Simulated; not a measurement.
A computed series for C: response to strain

The parent structure is C in the diamond structure (space group Fd-3m, No. 227; a = 3.572 Å). Axes: x, y, z lie along the cube axes.

Strains are applied to the cell and any free atomic positions relax; under biaxial strain the out-of-plane vector relaxes too.

The values are results of PBE, scalar-relativistic without spin-orbit coupling, not measurements.

```tsv
case	gap character	volume per atom
base	–	5.69 Å³
biaxial strain −3.00 %, plane normal [001], relaxed out of plane	indirect, Γ → Γ–X (75 % along)	[?]
biaxial strain −2.50 %, plane normal [001], relaxed out of plane	indirect, Γ → Γ–X (75 % along)	5.45 Å³
biaxial strain −1.00 %, plane normal [001], relaxed out of plane	indirect, Γ → Γ–X (75 % along)	5.59 Å³
biaxial strain −0.50 %, plane normal [001], relaxed out of plane	indirect, Γ → Γ–X (75 % along)	5.64 Å³
biaxial strain +0.50 %, plane normal [001], relaxed out of plane	indirect, Γ → Γ–M (71 % along)	5.75 Å³
biaxial strain +1.00 %, plane normal [001], relaxed out of plane	indirect, Γ → Γ–M (75 % along)	5.80 Å³
biaxial strain +1.50 %, plane normal [001], relaxed out of plane	indirect, Γ → Γ–M (75 % along)	5.85 Å³
biaxial strain +2.00 %, plane normal [001], relaxed out of plane	indirect, Γ → Γ–M (75 % along)	[?]
biaxial strain +3.00 %, plane normal [001], relaxed out of plane	indirect, Γ → Γ–M (75 % along)	6.00 Å³
```

Task: What belongs in the blanks?

Result: 
- biaxial strain −3.00 %, plane normal [001], relaxed out of plane, volume per atom: 5.40 Å³
- biaxial strain +2.00 %, plane normal [001], relaxed out of plane, volume per atom: 5.90 Å³

Stability against distortions was not tested. k-point labels follow each cell's own Brillouin zone.
